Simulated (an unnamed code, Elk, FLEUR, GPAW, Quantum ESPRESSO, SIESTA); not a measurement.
**Code comparison for NiO (P1, 4 atoms in the cell)**

Self-consistent single point.

```
NiO
1.0
    4.18000     2.09000     2.09000
    2.09000     4.18000     2.09000
    2.09000     2.09000     4.18000
Ni O
2 2
Cartesian
 -0.01095  -0.05368   0.00621
  4.20156   4.19544   4.12749
  2.05613   2.09273   2.12987
  6.29325   6.30551   6.27644
```
Moments meant for the start (each program seeds them in its own way; μB, in the order of the atoms Ni Ni O O): 2.0 -2.0 0.0 0.0.

Shared settings, as the unnamed code writes them: kpoints.mp_grid.grid = 2 2 2; scf.occupations.method = fermi_dirac; scf.occupations.width = 0.05 eV. Potentials and cutoffs stand in the table.

| code | model | largest force (eV/Å) | gap on the mesh (eV) | cutoff |
|---|---|---|---|---|
| Elk | PBE, all-electron FP-LAPW, Elk's shipped species files, APW+lo basis with extra local orbitals | – | 1.242 | rgkmax 7.5 |
| SIESTA | GGA PBE, numerical atomic orbitals DZP, PseudoDojo PBE standard norm-conserving potentials (rewritten from UPF to PSML) | 0.659 | 1.328 | grid 400 Ry |
| Quantum ESPRESSO | PBE, PSlibrary PAW (PBE) pseudopotentials | 0.601 | 1.311 | 55 Ry |
| GPAW | PBE, GPAW PAW datasets PBE (gpaw-data 1.0.1) | 0.649 | 1.325 | 950 eV |
| FLEUR | PBE, all-electron FLAPW (FLEUR), scalar-relativistic valence | 0.576 | 1.291 | Kmax 4.6 1/bohr |
| unnamed code | PBE, PAW files | 0.588 | – | default |

Size of the force on each atom (eV/Å): Sizes of forces hide their directions.

| code | Ni1 | Ni2 | O3 | O4 |
|---|---|---|---|---|
| SIESTA | 0.659 | 0.638 | 0.521 | 0.518 |
| Quantum ESPRESSO | 0.601 | 0.600 | 0.467 | 0.490 |
| GPAW | 0.648 | 0.649 | 0.513 | 0.528 |
| FLEUR | 0.576 | 0.564 | 0.413 | 0.437 |
| unnamed code | 0.588 | 0.586 | 0.455 | 0.478 |

A dash marks a value that a program does not give, or that is left out as unsure.

No gap is tabulated for the unnamed code: it is not read from that output, or partly filled or unconverged empty levels leave it unsure.

Gaps are read on the mesh. Another mesh or the band path gives a smaller gap, so these values are not converged in the mesh.

On the unnamed code's run: the magnetic order is the one reached from the typed start; others were not searched systematically.

The spread over the programs that give each value: largest force within 0.083 eV/Å; gap on the mesh within 0.086 eV.

SIESTA uses small atom-centred bases, whose incompleteness enters pressures, forces and empty levels differently from a plane-wave cutoff. Elk and FLEUR treat all electrons, but the usual bases taken here (sphere radii, linearisation, local orbitals, empty states) were not tested for convergence, so the values are no reference for the others. In the pressure, SIESTA (by 7.76) lies more than 1 GPa from the median of the plane-wave programs.

On the base mesh (5 5 5) the same programs gave: the unnamed code pressure 2.68 GPa; Quantum ESPRESSO pressure 2.93 GPa, gap on the mesh 0.867 eV; GPAW gap on the mesh 0.867 eV; Elk gap on the mesh 0.820 eV; FLEUR gap on the mesh 0.853 eV; SIESTA pressure -4.30 GPa, gap on the mesh 0.875 eV.

The values differ from the base mesh's, so the mesh still matters here: the table compares the programs at equal settings.

The starting cell has typed, rounded lattice constants, without a prior relaxation at this level. Its atoms were displaced at random from the sites of space group no. 225.

Left out of this page: ABINIT (with a known weakness of the program).

Keys are those of the unnamed code.
